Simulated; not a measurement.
# A computed series for BP: response to strain

The reference is BP in the zinc blende structure (space group F-43m, No. 216; a = 4.548 Å). Axes: x, y, z lie along the cube axes.

Strains are applied to the cell and any free atomic positions relax; under biaxial strain the out-of-plane vector relaxes too.

Method: Kohn–Sham DFT with the PBE functional, run with PAW and 420 eV plane waves, scalar-relativistic without spin-orbit coupling.

```json
[
 {"biaxial strain, plane normal [111], relaxed out of plane (%)": "0", "out-of-plane strain (%)": "0.00"},
 {"biaxial strain, plane normal [111], relaxed out of plane (%)": "0.42", "out-of-plane strain (%)": "?"},
 {"biaxial strain, plane normal [111], relaxed out of plane (%)": "0.83", "out-of-plane strain (%)": "-0.16"},
 {"biaxial strain, plane normal [111], relaxed out of plane (%)": "1.25", "out-of-plane strain (%)": "-0.23"},
 {"biaxial strain, plane normal [111], relaxed out of plane (%)": "1.67", "out-of-plane strain (%)": "-0.30"},
 {"biaxial strain, plane normal [111], relaxed out of plane (%)": "2.08", "out-of-plane strain (%)": "-0.38"},
 {"biaxial strain, plane normal [111], relaxed out of plane (%)": "2.5", "out-of-plane strain (%)": "-0.45"}
]
```

Fit ε⊥ = −νε + γε² (strains in %) to the rows shown and predict the withheld row.

Least squares on the printed values gives ν = 0.19 (the biaxial Poisson response) and γ = 0.004 (largest residual 0.01 %); this predicts -0.08 %, and the run gives -0.08 %, in agreement.

Whether these cells are dynamically stable was not tested.
